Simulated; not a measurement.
We consider antifluorite K2O, described by dielectric-dependent PBE hybrid (PAW).

Numerical settings: plane-wave cutoff 460 eV, 8×8×8 k mesh, Fermi–Dirac smearing 0.01 eV, scalar-relativistic PAW data made under PBE.

The cell has the measured lattice parameters. Conventional cell: a = 6.4401 Å, b = 6.4401 Å, c = 6.4401 Å, α = 90.00°, β = 90.00°, γ = 90.00°.

```
K2O
1.0
    0.00000     3.22005     3.22005
    3.22005     0.00000     3.22005
    3.22005     3.22005     0.00000
K O
2 1
Direct
  0.25000   0.25000   0.25000
  0.75000   0.75000   0.75000
  0.00000   0.00000   0.00000
```

Q: List the 11 lowest band energies at Γ above −25 eV (eV, relative to the valence band maximum), grouping those that round alike.

A: At Γ: -16.16, -14.34 (×3), -13.64 (×3), -0.46 (×3), 4.27.

Note: the run warned that its exchange threshold was loose for the stress; cell and atoms aren't relaxed at this level (pressure -1.0 GPa).
